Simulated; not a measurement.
Consider Mg2Sn (space group Fm-3m, No. 225; a = 6.746 Å).

It is then changed as follows: a hydrostatic pressure of 18 GPa.

Levels (PAW): PBEsol (420 eV, scalar-relativistic without spin-orbit coupling); r2SCAN (500 eV, spin-orbit coupling left out).

The geometry is relaxed with PBEsol.

| Property | Value |
|---|---|
| PBEsol gap character | absent |
| PBEsol pressure | 18.0 GPa |

Task: Predict the gap character, hole mass, pressure and electron mass from r2SCAN.

Result: The gap character changes from absent to indirect, Γ → X; the hole mass (degenerate bands, along [100]) comes out as 0.18, 0.24, 0.24 mₑ (at Γ); the pressure goes up by 1.6 GPa (18.0 GPa → 19.6 GPa); the electron mass amounts to 0.60 mₑ along k, 0.17 mₑ across (at X).

Single points use the geometry relaxed with PBEsol. Their cutoffs differ, which shifts pressures a little. Load acts through the strain it causes; cell and atoms are relaxed under it. Masses are band curvatures over ±0.01 Å⁻¹ around the edge. Along k means along the line from Γ to the band edge. No phonon test of stability was made. No other phases were tried under pressure.
